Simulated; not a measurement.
# (AlP)7/(GaAs)1 wurtzite (11-20) superlattice on GaAs (AlP and GaAs held in this type, which need not be the stable form)

A (11-20) superlattice of 7 layers of AlP and 1 of GaAs (both in the wurtzite type), in-plane lattice that of GaAs; the cell holds Al14P14Ga2As2 (AlP and GaAs held in this type, which need not be the stable form).

Method: PBE (plane waves to 420 eV, PAW). No spin–orbit coupling; PBE gaps are too small against experiment. Its k-point mesh 5×5×2, Fermi–Dirac width 0.01 eV.

* **period**: 15.33 Å
* **in-plane lattice vector**: 7.013 Å
* **PBE gap of the superlattice over the mesh and listed points off it**: 1.46 eV

```
CELL_PARAMETERS angstrom
      7.01270     0.00000     0.00000
      0.00000     6.67414     0.00000
      0.00000     0.00000    15.32858
ATOMIC_POSITIONS crystal
  Al 0.99714 0.00480 0.00165
  P  0.99349 0.37311 0.00009
  Al 0.66952 0.50480 0.00165
  P  0.67318 0.87311 0.00009
  Al 0.49940 0.00343 0.12324
  P  0.49397 0.37400 0.12397
  Al 0.16727 0.50343 0.12324
  P  0.17269 0.87400 0.12397
  Al 0.00036 0.00267 0.24773
  P  0.99409 0.37401 0.24724
  Al 0.66631 0.50267 0.24773
  P  0.67258 0.87401 0.24724
  Al 0.50058 0.00250 0.37158
  P  0.49392 0.37383 0.37158
  Al 0.16609 0.50250 0.37158
  P  0.17274 0.87383 0.37158
  Al 0.00036 0.00267 0.49542
  P  0.99409 0.37401 0.49592
  Al 0.66631 0.50267 0.49542
  P  0.67258 0.87401 0.49592
  Al 0.49940 0.00343 0.61992
  P  0.49397 0.37400 0.61919
  Al 0.16727 0.50343 0.61992
  P  0.17269 0.87400 0.61919
  Al 0.99714 0.00480 0.74151
  P  0.99349 0.37311 0.74307
  Al 0.66952 0.50480 0.74151
  P  0.67318 0.87311 0.74307
  Ga 0.51032 0.99349 0.87158
  As 0.49842 0.37414 0.87158
  Ga 0.15635 0.49349 0.87158
  As 0.16825 0.87414 0.87158
```
